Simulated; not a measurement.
**CdSe, element substitutions**

The reference is CdSe in the zinc blende structure (space group F-43m, No. 216; a = 6.1964 Å).

Each row replaces one element on all its sites; cell and atoms are relaxed.

The values are results of DFT with PBE, PAW potentials and a 420 eV plane-wave cutoff, no spin-orbit coupling, earlier PAW set, not measurements.

```tsv
case	lattice parameter a	band gap
base	6.196 Å	0.49 eV
Se → Pb	6.797 Å	zero
Cd → Zn	5.733 Å	1.15 eV
Se → Br	6.866 Å	zero
```

Whether these cells are dynamically stable was not tested. As relaxed here, CdPb and CdBr are hypothetical phases, not in the database extracts checked. The final runs are not spin-polarised. An odd electron count without spin: CdBr.
